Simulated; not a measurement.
**H on the (110) surface of silicon (H on every dangling bond; a constructed slab, bottom: 2 Si), one in a cell of 42 Å², started at the site 'bridge H-H (span 3.1 Å)'**

Calculation: PBE (plane waves to 420 eV, PAW).

Set-up: 33 atoms, 12.1 Å thick at the start with caps and adatoms under the adsorbate (thin: gaps and levels are the slab's own); mesh 3x4x1; 0.01 eV smearing; dipole correction on; 16 atoms held, the rest relaxed; no symmetry held; spin-polarised, ending with about 1.0 μB a cell; orders that need a larger cell were not tried, no spin-orbit, no U, no dispersion correction. At the end the added H is bound to an H taken from the surface, 0.75 Å away, as H2; the next nearest atom of the surface is 3.3 Å away. In PBE it is, or lies within 0.03 eV of, the lowest of the starts that converged.

```yaml
energy of the end state, in which the adsorbate took H from the surface and left as H2, against ½ H2(g): 1.10 eV
change_of_the_step_from_the_bottom_to_the_top_vacuum_level_against_the_clean_slab: 0.070 eV
energy_released_by_relaxation: 1.20 eV
magnetic_moment_of_the_cell: 1.00 μB
largest_move_of_a_host_atom: 2.07 Å
caution: the surface loses an H and keeps a dangling bond, so the energy is that of taking H off the surface, not of binding the added H to it
note: in the relaxation the adsorbate left its starting site by 0.5 Å
cost: around 28 core-minutes (rough)
```

A negative adsorption energy means that the adsorbate is more stable on the surface than in its reference.
